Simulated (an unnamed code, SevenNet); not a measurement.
For Ni3Ge (Pm-3m, No. 221; start mp-21008), the machine-learned potential SevenNet-0 (trained on PBE and PBE+U data) gives:

lattice parameter a: 3.566 Å
formation enthalpy: -0.280 eV/atom

Q: What does PBEsol in the unnamed code (plane waves, PAW) give for the same quantities?

A: 
- lattice constant a: 3.525 Å (shrinks by 1.1 %)
- formation enthalpy: -0.343 eV/atom (moves by -0.063 eV/atom)

Changes are worked out from the printed values.

Unless a cell is named, each level is at its own relaxed cell (SevenNet-0 11.33, PBEsol 10.95 Å³/atom).

The crystal itself was run without spin with PBEsol.

Caveats: the relaxation could not lower the start's symmetry, so the cell can be a saddle point above a distorted one (SevenNet-0, PBEsol). The unnamed code's density-functional and Hartree–Fock values are scalar-relativistic unless marked +SOC, with PAW data made under PBE.

A start named mp-… is a Materials Project structure, which can be a computed phase never made.

The unnamed code is an electronic-structure program.
